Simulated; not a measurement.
# MgSe under a change: x(O) = 0.75, 8 atoms, I4/mmm

The reference is MgSe in the rock salt structure (space group Fm-3m, No. 225; a = 5.5084 Å).

The other end (x = 1) is MgO in the rock salt structure (space group Fm-3m, No. 225): 9.62 Å³/atom, gap 4.46 eV.

One thing is altered: O replaces 75.0 % of the Se, ordered in a cell of 8 atoms (symmetry I4/mmm). Cell and atoms were relaxed from this symmetric start and kept its symmetry, so distortions that break it, which could lower the energy and change the gap, are not included.

Calculations: PBE, no SOC. Settings: 10×10×10 k-points, 0.05 eV Fermi–Dirac smearing.

- Volume per atom: 12.82 Å³ (base 20.89 Å³)
- Density: 3.63 g/cm³ (base 4.10 g/cm³)
- Shortest interatomic distance: 3.720 bohr (base 5.205 bohr)
- Band gap: 3.12 eV (base 1.77 eV)
- Gap character (in this cell's own zone, which can be folded): direct at Γ
- Electron mass: 0.26 mₑ along c, 0.24 mₑ across (at Γ) (base 0.48 mₑ along k, 0.24 mₑ across (at X))
- Valence-band top at Γ (three highest levels, from the VBM): 0.00, 0.00, -0.13 eV (base 0.00, 0.00, 0.00 eV)
- Mixing energy: +0.382 eV/atom
- Bowing parameter b of this ordering, from Eg = [1−x] Eg[0] + x Eg[1] − b x [1−x]: 3.6 eV
- Mean first-shell distances: Se–Mg 2.428 Å (end compound 2.754 Å), O–Mg 2.319 Å (end compound 2.127 Å)

These are small ordered cells, not random alloys; other orderings at the same x differ. Masses are band curvatures over ±0.01 Å⁻¹ around the edge. Along k means along the line from Γ to the band edge. Whether these cells are dynamically stable was not tested. k-point labels follow each cell's own Brillouin zone.
